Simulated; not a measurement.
System: Al4C3 (R-3m, No. 166). Method: RPBE (PAW).

Numerical settings: plane-wave cutoff 520 eV, scalar-relativistic PAW data made under PBE.

Computed at the level's own relaxed cell.

Question: What does this level give for the volume per atom, equilibrium lattice constant a and c axis length?

Answer: 
- volume per atom = 11.87 Å³/atom
- equilibrium lattice constant a = 3.375 Å
- c axis length = 25.278 Å

Note: the bulk modulus comes from volumes at which shape and atoms were relaxed.

Static lattice: no zero-point or thermal effects.
